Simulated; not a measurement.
Take Mg2Ge in the anti-fluorite structure (space group Fm-3m, No. 225; a = 6.4212 Å) as the base. Axes: x, y, z lie along the cube axes.

Level of theory: PBE/PAW, no SOC.

Base values:

```
Item         Value
--------  --------
Pressure  0.00 GPa
```

Perturbation: tensor shear ε_xy = +0.29 % (engineering shear γ = 0.0058), atoms relaxed at fixed cell.

Problem. How does this affect the pressure?

Solution. The pressure (mean of the normal stresses, compression positive) remains 0.00 GPa.

Problem. Predict the new energy relative to the base.

Solution. The energy is nearly the same.

The cells carry an imposed strain or load. Stability against distortions was not tested.
